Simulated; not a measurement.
The reference is CsH in the CsCl type structure (space group Pm-3m, No. 221; a = 3.8547 Å; a model cell, its experimental status unchecked).

(Cell as relaxed with PBE.)

Levels (PAW): PBE (420 eV, spin-orbit coupling left out); r2SCAN (500 eV, without spin-orbit coupling).

Each level relaxes its own structure.

```csv
base,PBE,r2SCAN
volume per atom,28.64 Å³,27.73 Å³
lattice parameter a,7.284 bohr,7.206 bohr
band gap,2.61 eV,3.18 eV
```

It is then changed as follows: Li takes the place of Cs on all its sites; the structure is relaxed again.

| quantity | PBE | r2SCAN |
|---|---|---|
| shift of the gap caused by the change | -1.90 eV | -2.06 eV |
| hole mass | 0.57 mₑ (at R) | 0.53 mₑ (at R) |
| smallest direct gap | 4.21 eV | 4.92 eV |
| shortest interatomic distance | 4.103 bohr | 4.094 bohr |
| gap character | indirect, R → X | indirect, R → X |

PBE's shift of the gap caused by the change lies 0.16 eV above r2SCAN's; PBE's smallest direct gap lies 0.71 eV below r2SCAN's; PBE's shortest interatomic distance lies 0.009 bohr above r2SCAN's (0.2 %); the two agree on the gap character. Neither level is exact; r2SCAN is the comparison here, not a measurement.

Masses are band curvatures over ±0.01 Å⁻¹ around the edge. No phonon test of stability was made. As relaxed here, LiH is a hypothetical phase, not in the database extracts checked.
